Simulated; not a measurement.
Start of a relaxation of Ni, three planes-slab on fcc Ir, six planes-slab (a run towards one local minimum of the spacing) (layers strained to one cell; started ferromagnetic):

```
CELL_PARAMETERS angstrom
      2.69386     0.00000     0.00000
     -1.34693     2.33295     0.00000
      0.00000     0.00000    35.35400
ATOMIC_POSITIONS crystal
  Ir 0.33333 0.66667 0.25457
  Ir 0.66667 0.33333 0.31739
  Ir 0.00000 0.00000 0.38021
  Ir 0.33333 0.66667 0.44302
  Ir 0.66667 0.33333 0.50584
  Ir 0.00000 0.00000 0.56866
  Ni 0.66667 0.33333 0.63230
  Ni 0.00000 0.00000 0.68887
  Ni 0.33333 0.66667 0.74544
```
Starting moments (μB, in the order of the record's atoms Ir Ir Ir Ir Ir Ir Ni Ni Ni): 0.0 0.0 0.0 0.0 0.0 0.0 0.7 0.7 0.7.

Computed with PBE+D3(BJ) (plane waves to 420 eV, PAW). No spin–orbit coupling; the geometry lies near a switch of the D3 term's coordination numbers. Its k-point mesh 18×18×1, Fermi–Dirac width 0.05 eV. A dipole correction is on.

Held fixed: the whole cell; x and y of atoms 8, 9 are held; free forces relaxed under 0.012 eV/Å.

Problem. What does it relax into, and how much energy is released?

Solution. The energy falls by 0.174 eV, and the end has space group P3m1, which the start had and the run cannot lower; the largest move of an atom within the cell is 0.319 Å (Ni9).

```
CELL_PARAMETERS angstrom
      2.69386     0.00000     0.00000
     -1.34693     2.33295     0.00000
      0.00000     0.00000    35.35400
ATOMIC_POSITIONS crystal
  Ir 0.33333 0.66667 0.25785
  Ir 0.66667 0.33333 0.31993
  Ir 0.00000 0.00000 0.38260
  Ir 0.33333 0.66667 0.44580
  Ir 0.66667 0.33333 0.50878
  Ir 0.00000 0.00000 0.57143
  Ni 0.66667 0.33333 0.62982
  Ni 0.00000 0.00000 0.68367
  Ni 0.33333 0.66667 0.73643
```
Starting moments (μB, in the order of the record's atoms Ir Ir Ir Ir Ir Ir Ni Ni Ni): 0.0 0.0 0.0 0.0 0.0 0.0 0.7 0.7 0.7.
